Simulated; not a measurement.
Starting structure for F on the 1x1 (10-10) surface of wurtzite ZnO (cut with top plane O + Zn), one in a 1x1 cell, started at the site 'over O at depth 0.9 Å'.

Host crystal: wurtzite ZnO, with a band gap (PBE, scalar-relativistic without spin-orbit coupling).

```
CELL_PARAMETERS angstrom
      3.27949     0.00000     0.00000
      0.00000     5.29379     0.00000
      0.00000     0.00000    28.50000
ATOMIC_POSITIONS crystal
  O  0.50000 0.37743 0.33452
  Zn 0.50000 0.03125 0.34633
  O  0.00000 0.87215 0.36753
  Zn 0.00000 0.49479 0.36289
  O  0.00000 0.37176 0.43285
  Zn 0.00000 0.99599 0.43628
  O  0.50000 0.87015 0.46746
  Zn 0.50000 0.49048 0.46515
  O  0.50000 0.37015 0.53254
  Zn 0.50000 0.99048 0.53485
  O  0.00000 0.87176 0.56715
  Zn 0.00000 0.49599 0.56372
  O  0.00000 0.37215 0.63247
  Zn 0.00000 0.99479 0.63711
  O  0.50000 0.87743 0.66548
  Zn 0.50000 0.53125 0.65367
  F  0.00000 0.37215 0.68162
```

All values below come from PBE (plane waves to 420 eV, PAW).

Slab: 17 atoms, 9.4 Å thick at the start under the adsorbate (thin: gaps and levels are the slab's own); k 6x4x1, smearing 0.01 eV, dipole-corrected; 8 atoms held, the rest relaxed; held to the start's symmetry, so lower structures may exist; spin-polarised, no spin-orbit, no U, no dispersion correction. Held atoms (counted from 1): 1, 2, 3, 4, 5, 6, 7, 8.

Q: Which atoms move most when this structure relaxes, how far, and what energy is gained?

A: the energy falls by 5.42 eV; the adsorbate broke or entered a bond of the host. The run ends with a moment of 0.6 μB a cell, a value that depends on the mesh. At the end it is bonded to 2 Zn. In PBE this state lies 0.06 eV over the lowest of the starts that converged ('hollow O', where the adsorbate rearranged the host). Moves over a fifth of the largest (Å, atoms counted from 1):

```
atom    Δx     Δy     Δz
----  ----  -----  -----
F17   0.00   0.49   1.03
Zn16  0.00  -0.23   0.69
O15   0.00  -0.21  -0.31
```

Path of the relaxation:

| step | E − E_final (eV) |
|---|---|
| 1 | 5.423 |
| 2 | 2.417 |
| 4 | 0.552 |
| 5 | 0.246 |
| 7 | 0.013 |
| 8 | 0.013 |
| 10 | 0.000 |
| 11 | 0.000 |
